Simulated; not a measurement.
```
CELL_PARAMETERS angstrom
     17.00000     0.00000     0.00000
      0.00000    16.50000     0.00000
      0.00000     0.00000     4.38645
ATOMIC_POSITIONS crystal
  Ti 0.33785 0.49329 0.00000
  Ti 0.41348 0.35864 0.00000
  Ti 0.41846 0.45160 0.50000
  Ti 0.42446 0.64788 0.00000
  Ti 0.50000 0.50003 0.00000
  Ti 0.50000 0.59714 0.50000
  Ti 0.58652 0.35864 0.00000
  Ti 0.58154 0.45160 0.50000
  Ti 0.57554 0.64788 0.00000
  Ti 0.66215 0.49329 0.00000
```

Calculation: PBE (plane waves to 420 eV, PAW). Mesh 1×1×14. No spin polarisation, so a magnetic state wasn't tested. It repeats along c; a and b span vacuum. A model structure. Only distortions within the start's symmetry and period were free. Buckling under compression is shut out by symmetry and the short period.

### Question
Say what this body is, and give its properties.

### Answer
Bare Ti wire along [0001], 10 atoms a period. An idealised model, cut from the bulk lattice.
```
Item                                                           Result
-----------------------------------------------  --------------------
largest distance between nuclei across the axis                5.51 Å
energy over the bulk Ti                                +1447 meV/atom
PBE gap                                          none (under 0.01 eV)
work function (PBE)                                           3.19 eV
axial stiffness dF/dε                                           27 nN
```
